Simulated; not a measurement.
Base system: GaS in the beta-GaS type structure (space group P6_3/mmc, No. 194; layered, stacked along the Cartesian z axis).

```
CELL_PARAMETERS angstrom
      3.59064     0.00000     0.00000
     -1.79532     3.10958     0.00000
      0.00000     0.00000    15.44873
ATOMIC_POSITIONS crystal
  Ga 0.33333 0.66667 0.17077
  Ga 0.66667 0.33333 0.67077
  Ga 0.66667 0.33333 0.82923
  Ga 0.33333 0.66667 0.32923
  S  0.33333 0.66667 0.60035
  S  0.66667 0.33333 0.10035
  S  0.66667 0.33333 0.39965
  S  0.33333 0.66667 0.89965
```

Cartesian axes are those of the cell as printed.

Method: PBE-D3(BJ), scalar-relativistic without spin-orbit coupling.

Strains are applied to the cell and any free atomic positions relax; under biaxial strain the out-of-plane vector relaxes too.

One change was made to it. Results:

```json
[
 {"quantity": "band gap", "base": "1.56 eV", "after": "1.50 eV"},
 {"quantity": "pressure (mean of the normal stresses, compression positive)", "base": "0.0 kbar", "after": "18.0 kbar"},
 {"quantity": "valence-band top at Γ (three highest levels, from the VBM)", "base": "0.00, -1.42, -1.42 eV", "after": "0.00, -1.34, -1.34 eV"}
]
```

**Question.** What was done to the base?
A. isotropic strain −1.36 %
B. biaxial strain −1.46 %, plane normal [001], relaxed out of plane
C. strain tensor (xx, yy, zz, yz, xz, xy) = (−0.75, −0.18, −1.49, +2.36, −0.89, +0.14) %

**Answer.** A, isotropic strain −1.36 %. For comparison, the band gap in the other runs: strain tensor (xx, yy, zz, yz, xz, xy) = (−0.75, −0.18, −1.49, +2.36, −0.89, +0.14) % gives 1.40 eV; biaxial strain −1.46 %, plane normal [001], relaxed out of plane gives 1.67 eV.

Whether these cells are dynamically stable was not tested.
